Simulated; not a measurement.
How far PBE and PBEsol part for Na

Consider Na in the bcc (W type) structure (space group Im-3m, No. 229; a = 4.1965 Å).

(Cell as relaxed with PBE.)

Levels (PAW): PBE (420 eV, no spin-orbit coupling); PBEsol (420 eV, no spin-orbit coupling).

Each level relaxes its own structure.

```tsv
quantity	PBE	PBEsol
volume per atom	36.95 Å³	…
lattice parameter a	4.197 Å	…
band gap	zero	…
```

Q: Given the PBE results, estimate those of PBEsol.

A: 
- volume per atom, PBEsol: 36.28 Å³
- lattice parameter a, PBEsol: 4.171 Å
- band gap, PBEsol: zero

PBE's volume per atom lies 0.677 Å³ above PBEsol's (1.9 %); PBE's lattice parameter a lies 0.026 Å above PBEsol's (0.6 %); the two agree on the band gap. Neither level is exact; PBEsol is the comparison here, not a measurement.

Stability against distortions was not tested.
